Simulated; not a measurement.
Cell and atoms of amorphous Hf19O36:

```xyz
55
Lattice="8.9769 -0.0190 -0.0038 -0.0190 8.9966 -0.0052 -0.0038 -0.0052 9.0025" Properties=species:S:1:pos:R:3 pbc="T T T"
Hf     2.6394     8.1129     7.2652
Hf     0.9967     5.4136     7.3325
Hf     8.7087     0.1540     8.4980
Hf     5.1779     0.3655     0.3047
Hf     7.0004     4.8720     5.7175
Hf     3.7117     4.2206     5.9646
Hf     6.3436     6.0509     8.6975
Hf     7.4447     7.2774     2.5752
Hf     6.6264     1.7397     3.2701
Hf     1.8886     7.8130     1.3902
Hf     5.5692     1.6590     6.5009
Hf     0.9760     5.3071     3.8001
Hf     1.0199     8.5738     4.4420
Hf     0.3543     2.3267     6.0923
Hf     8.4423     3.7604     0.9003
Hf     5.0179     7.6185     5.2132
Hf     2.2777     2.4749     8.8858
Hf     4.4148     5.2160     2.7406
Hf     3.2871     1.9576     3.4173
O      0.1796     2.1910     8.3267
O      2.8020     2.8068     1.7322
O      0.9495     7.2686     8.3877
O      6.7702     0.9734     8.0143
O      3.0494     8.1678     5.1801
O      4.9749     5.2234     0.7948
O      0.9121     6.7477     5.4989
O      3.6105     7.9945     0.2215
O      7.6451     5.8060     4.0342
O      0.6829     0.2112     6.5271
O      2.6152     6.0503     2.4128
O      1.3801     1.7088     4.5308
O      0.1451     4.3618     5.6331
O      7.3324     2.5099     5.3535
O      8.0136     0.0308     3.5564
O      2.7660     4.2017     4.1404
O      0.5502     7.1481     2.9048
O      0.1651     3.8902     2.7113
O      3.0039     5.9525     7.0327
O      5.8012     0.4376     4.8322
O      7.6395     5.6104     1.2234
O      2.0261     3.4005     6.9377
O      4.9434     5.4920     4.8657
O      5.2163     3.2880     3.2701
O      7.8451     4.8908     7.7612
O      1.2504     4.4138     0.1207
O      5.5230     3.7957     6.8006
O      7.4103     2.1032     1.4899
O      4.1656     1.8797     8.3492
O      5.4351     7.1109     3.0805
O      5.0072     0.9035     2.2595
O      6.7609     7.9193     0.5013
O      3.9090     2.2173     5.4349
O      4.6431     8.6998     7.0585
O      6.3302     6.6475     6.6412
O      2.3493     0.1356     2.8162
```

These are PBE, scalar-relativistic without spin-orbit coupling (plane waves to 420 eV, PAW) values and carry that method's errors. The usual formal charges leave 4 electrons over, so the level spacing at the Fermi energy parts defect or band states and needn't be the band gap.

It comes from a first-principles melt-quench run, relaxed afterwards. The hot cell started wider than the set density and was brought back towards it in steps. It is a model cell: composition and starting density were chosen by hand, and all elements were melted together. No dispersion term was used. Its density started from a set value of 9.06 and ended at 9.06 g/cm³. Cooling (nominally 830 K/ps over its main leg) ran many orders faster than in experiment, which tends to leave more defects and strain. A cell of this size samples the disorder only roughly. The volume was held where the preparation left it and the shape relaxed, at a PBE pressure of -2.4 GPa (tension). Stress components on the final sampling reach 2.4 GPa. On a 2×2×2 Γ-centred mesh force components of up to 0.22 eV/Å stay, since the relaxation ran on the zone centre alone.

Bonds are counted up to Hf-Hf 3.34 Å, Hf-O 2.62 Å, O-O 1.58 Å. Two cations that share two anions don't count as bonded, nor two that share one unless they lie closer than Hf-Hf 3.25 Å.

Question: Give the coordination numbers, mean bond lengths and angles.

Answer: 
The mean coordination of Hf by anions is 6.11 (4 with 5, 9 with 6, 6 with 7); 2 close contacts or bonds to cations besides and the mean coordination of O is 3.22 (4 with 2, 20 with 3, 12 with 4). The mean Hf-O bond comes out as 2.158 Å (spread 0.117 Å, 116 counted). The mean Hf-Hf close contact is 3.189 Å (spread 0.000 Å, 1 counted). The bond angle at Hf is mean 102.5°, spread 29.4° and the bond angle at O comes out as mean 113.4°, spread 17.9°.

Question: List the pairs of like atoms that count as bonded by the rules above.

Answer: Hf3-Hf10 (3.19 Å).
